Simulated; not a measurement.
# How far to go with shifted k-point meshes: C (R-3m, 2 atoms in the cell)

```
C
1.0
    0.00000     1.79242     1.79242
    1.79242     0.00000     1.79242
    1.79242     1.79242     0.00000
C
2
Cartesian
  0.02887   0.02887   0.02887
  0.89621   0.89621   0.89621
```

Computed with PBE (plane waves, PAW).

Base settings: basis.ecutwfc = 420 eV; kpoints.mp_grid.grid = 12 12 12; hamiltonian.xc = pbe; hamiltonian.pseudopotentials = {kind: paw} (the program's default PAW files); scf.occupations.method = fermi_dirac; scf.occupations.width = 0.01 eV.

In this ladder: kpoints.mp_grid.shift = 0.5 0.5 0.5.

Only quantities that move along the ladder and can be compared are tabulated.

The count of work is k-points × plane waves × bands × iterations; it is no time. 

The starting cell has typed, rounded lattice constants, without a prior relaxation at this level. Its lattice was rescaled by up to half a per cent. One atom was moved a little off its site on purpose. In the base run, with a pressure of about -4 GPa the cell is away from its equilibrium volume at this level. In the base run, forces exceed 1 eV/Å. The program's pressure includes its estimate of the finite-basis (Pulay) stress.

| kpoints.mp_grid.grid | free energy less the last step's (meV/atom) | pressure (GPa) | largest difference of a force vector from the last step's (eV/Å) | count of work / last |
|---|---|---|---|---|
| 3 3 3 | 4.05 | -3.52 | 0.048 | 0.0017 |
| 4 4 4 | 0.89 | -3.70 | 0.005 | 0.0028 |
| 5 5 5 | 0.28 | -3.79 | 0.001 | 0.0053 |
| 6 6 6 | 0.18 | -3.80 | 0.002 | 0.0078 |
| 7 7 7 | 0.04 | -3.80 | 0.001 | 0.012 |
| 8 8 8 | 0.01 | -3.80 | 0.001 | 0.017 |
| 9 9 9 | 0.00 | -3.80 | 0.000 | 0.024 |
| 10 10 10 | 0.02 | -3.81 | 0.000 | 0.031 |
| 11 11 11 | 0.00 | -3.80 | 0.000 | 0.041 |
| 12 12 12 | 0.01 | -3.81 | 0.000 | 0.051 |
| 14 14 14 | -0.01 | -3.80 | 0.000 | 0.078 |
| 15 15 15 | -0.01 | -3.80 | 0.000 | 0.096 |
| 17 17 17 | 0.01 | -3.81 | 0.000 | 0.14 |
| 18 18 18 | 0.00 | -3.80 | 0.000 | 0.16 |
| 20 20 20 | 0.00 | -3.80 | 0.000 | 0.22 |
| 23 23 23 | -0.01 | -3.80 | 0.000 | 0.32 |
| 25 25 25 | 0.00 | -3.81 | 0.000 | 0.41 |
| 28 28 28 | 0.00 | -3.80 | 0.000 | 0.57 |
| 31 31 31 | 0.00 | -3.80 | 0.000 | 0.77 |
| 34 34 34 | 0.00 | -3.80 | 0.000 | 1.0 |

Coarsest kpoints.mp_grid.grid that holds the free energy within 2 meV/atom of the last step, with all finer ones: 4 4 4, at 0.0028 of the last step's count of work; the step before is off by 4.1 meV/atom.

Coarsest kpoints.mp_grid.grid that holds the forces within 0.01 eV/Å of the last step, with all finer ones: 4 4 4, at 0.0028 of the last step's count of work; the step before is off by 0.048 eV/Å.

Coarsest kpoints.mp_grid.grid that holds the pressure within 0.2 GPa of the last step, with all finer ones: 4 4 4, at 0.0028 of the last step's count of work; the step before is off by 0.28 GPa.

Keys are those of the program.
